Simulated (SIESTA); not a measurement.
```
YP
1.0
    0.00000     2.84070     2.84070
    2.84070     0.00000     2.84070
    2.84070     2.84070     0.00000
Y P
1 1
Direct
  0.00000   0.00000   0.00000
  0.50000   0.50000   0.50000
```

Level of theory: LDA PW92, numerical atomic orbitals DZP, PseudoDojo LDA standard norm-conserving potentials (rewritten from UPF to PSML) (SIESTA).

The set-up and first iterations of a SIESTA log for YP (Fm-3m, 2 atoms in the cell):

```
reinit: Reading from file input.fdf

reinit: System Name: YP
reinit: System Label: siesta

coor:   Atomic-coordinates input format  =     Cartesian coordinates
coor:                                          (in Angstroms)

siesta: Atomic coordinates (Bohr) and species
siesta:      0.00000   0.00000   0.00000  1        1
siesta:      5.36815   5.36815   5.36815  2        2

siesta: System type = bulk

initatomlists: Number of atoms, orbitals, and projectors:      2    32    36

siesta: ******************** Simulation parameters ****************************
redata: Spin configuration                          = none
redata: Time-Reversal Symmetry                      = T
redata: Number of Atomic Species                    =        2
redata: Mesh Cutoff                                 =   300.0000 Ry
redata: Net charge of the system                    =     0.0000 |e|
redata: Min. number of SCF Iter                     =        0
   [... lines left out ...]
diag: Parallel block-size                           = 33
diag: Parallel distribution                         =     1 x     1
diag: Used triangular part                          = Lower
diag: Absolute tolerance                            =  0.100E-15
diag: Orthogonalization factor                      =  0.100E-05
diag: Memory factor                                 =  1.0000

                        Single-point calculation

outcell: Unit cell vectors (Ang):
        0.000000    2.840705    2.840705
        2.840705    0.000000    2.840705
        2.840705    2.840705    0.000000

outcell: Cell vector modules (Ang)   :    4.017364    4.017364    4.017364
outcell: Cell angles (23,13,12) (deg):     60.0000     60.0000     60.0000
outcell: Cell volume (Ang**3)        :     45.8467
Gamma-point calculation with interaction between periodic images
Gamma-point calculation with interaction between periodic images
Some features might not work optimally:
Some features might not work optimally:
e.g. DM initialization from atomic data
e.g. DM initialization from atomic data
new_DM -- step:     1
Initializing Density Matrix...

Attempting to read DM from file... Failed...
DM filled with atomic data:

InitMesh: MESH = 36 x 36 x 36 = 46656
InitMesh: Mesh cutoff (required, used) =   300.000   332.902 Ry

stepf: Methfessel-Paxton step function
       Using Hermite-Gauss polynomials of order  0
        iscf     Eharris(eV)        E_KS(eV)     FreeEng(eV)     dDmax    Ef(eV) dHmax(eV)
   scf:    1    -1270.405986    -1288.016727    -1288.678493  2.326900 -4.051870  1.629416
   scf:    2    -1274.962162    -1284.331420    -1285.251039  1.289992 -3.988801  5.334860
   scf:    3    -1287.937142    -1288.193807    -1288.934443  1.080848 -4.039695  0.574916
   scf:    4    -1288.188095    -1288.197118    -1288.958976  0.077873 -4.037455  0.203722
   scf:    5    -1288.160316    -1288.182471    -1288.959768  0.071759 -4.035456  0.124272
```

Q: How does the run end?

A: The run ended unconverged after 150 iterations. It gives no final result for the task that was set. The log goes on:

```
   [... 141 lines left out ...]
   scf:  147    -1288.190472    -1288.191125    -1288.961579  0.001781 -4.028672  0.004732
   scf:  148    -1288.191953    -1288.191542    -1288.961582  0.001152 -4.028741  0.001950
   scf:  149    -1288.191218    -1288.191380    -1288.961582  0.000450 -4.028714  0.000661
   scf:  150    -1288.191490    -1288.191435    -1288.961582  0.000152 -4.028723  0.000219
SCF_NOT_CONV: SCF did not converge in maximum number of steps (required).
SCF_NOT_CONV: SCF did not converge in maximum number of steps (required).
Geom step, scf iteration, dDmax, dHmax:    0   150      0.000152     0.000016
Geom step, scf iteration, dDmax, dHmax:    0   150      0.000152     0.000016

ABNORMAL_TERMINATION
ABNORMAL_TERMINATION
Stopping Program from Node:    0
Stopping Program from Node:    0
```

The starting cell comes from a database of computed structures (which also holds hypothetical and non-ambient phases and stackings), without a prior relaxation at this level. Values carry the incompleteness of an atom-centred basis.

The run was DFT, LDA PW92, numerical atomic orbitals DZP, PseudoDojo LDA standard norm-conserving potentials (rewritten from UPF to PSML). Main settings of its input:

* **XC.functional**: LDA
* **XC.authors**: PW92
* **potentials**: PseudoDojo LDA standard
* **PAO.BasisSize**: DZP
* **PAO.EnergyShift**: 0.01 Ry
* **MeshCutoff**: 300 Ry
* **kgrid.MonkhorstPack**: 1 1 1
* **OccupationFunction**: MP
* **OccupationMPOrder**: 0
* **ElectronicTemperature**: 0.272 eV
* **MaxSCFIterations**: 150
* **SCF.Mixer.Method**: Broyden
